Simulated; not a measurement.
Input for Sc-slab on MoSSe (a single-point run, with the atoms held fixed at a geometry taken from an earlier run) (MoSSe trigonal-prismatic (1H); with Se of the lower layer towards Sc of the upper; facing atoms over hollows or bridges; layers strained to one cell):

Input:
```yaml
crystal:
  lattice:
    - [3.217135494, 0.0, 0.0]
    - [-1.608567747, 2.786121065, 0.0]
    - [0.0, 0.0, 31.8]
  atoms:
    - { symbol: S, position: [0.666666667, 0.333333333, 0.293466053] }
    - { symbol: Mo, position: [0.333333333, 0.666666667, 0.341288666] }
    - { symbol: Se, position: [0.666666667, 0.333333333, 0.398449844] }
    - { symbol: Sc, position: [0.0, 0.0, 0.469143996] }
    - { symbol: Sc, position: [0.333333333, 0.666666667, 0.546946136] }
    - { symbol: Sc, position: [0.0, 0.0, 0.628487005] }
    - { symbol: Sc, position: [0.333333333, 0.666666667, 0.7083819] }
  symmetry: { detect: true }
basis:
  ecutwfc: 500
  ecutrho_ratio: 4
  xc_grid: 4
kpoints:
  mp_grid: { grid: [15, 15, 1] }
hamiltonian:
  xc: r2scan
  dispersion: none
  pseudopotentials: { kind: paw }
scf:
  n_extra_bands: 18
  occupations: { method: fermi_dirac, width: 0.05 }
  convergence: { dr2_threshold: 0.000000001 }
output:
  eigenvalues: true
efield:
  axis: 3
  dipole_correction: true
```

The numbers are results of r2SCAN (plane waves to 500 eV, PAW), not measurements. No spin–orbit coupling; the runs are not spin-polarised. Its k-point mesh 15×15×1, Fermi–Dirac width 0.05 eV. A dipole correction is on.

Problem. Write the closing report of this run, without the band table and long remarks, to eight decimals at most.

Solution. 
```
SCF converged after 15 iterations
Free energy (F): -19915.338985 eV
Harris-Foulkes:  -19915.338985 eV  (|F-HF|=2.66e-10)
Internal energy: -19915.251828 eV  (E = F + TS)
E sigma→0 (E₀):  -19915.295406 eV
Entropy (-TS):   -0.087157 eV (-12.451 meV/atom)
Fermi energy:    3.723281 eV
Dipole field:    D = 0.040014 V/Å  (p = 0.063030 e·Å, saw-weighted, corrected)
Work function:   Φ+ = 3.7708 eV   Φ− = 5.0432 eV
Levels:          The Fermi level and band energies are counted from a zero that moves with the ramp; work functions are not
--- Per-component energies (eV) ---
  E_band       = -1799.018123
  E_kinetic    = 1713.568429
  E_local      = -105804.860798  (includes V_loc(G=0)·N_el)
  E_nonlocal   = -94.150488
  E_hartree    = 51887.633035
  E_xc         = -770.357559
  E_vxc        = -1024.484070  (∫ρ·V_xc dr)
  E_paw        = -9608.705667  (= ΣΔE_a)
  E_vpaw       = -429.962349  (= ΣTr[D̂ρ^β])
  E_aug_tail   = -0.000182  (compensation charges beyond the density's cutoff)
  E_vtau       = 63.974970  (kinetic-family band-sum trace: ∫τ·v_τ [+ j·A + Jᵃ·Aᵃ] dr)
  E_efield     = 0.001261  (sawtooth field / dipole correction)
  E_vefield    = 1.627848  (∫n·V_field dr)
  E_ewald      = 42764.669848
  E_core_change = -3.049708  (= ΣΔE_core)
  E_smearing   = -0.087157  (= −TS)
  E_closure    = 0.000000  (closes the sum)
  Σ components = -19915.338985   (vs F -19915.338985, Δ=0.00e0)
```

Cost: about 60 core-seconds (a rough figure).
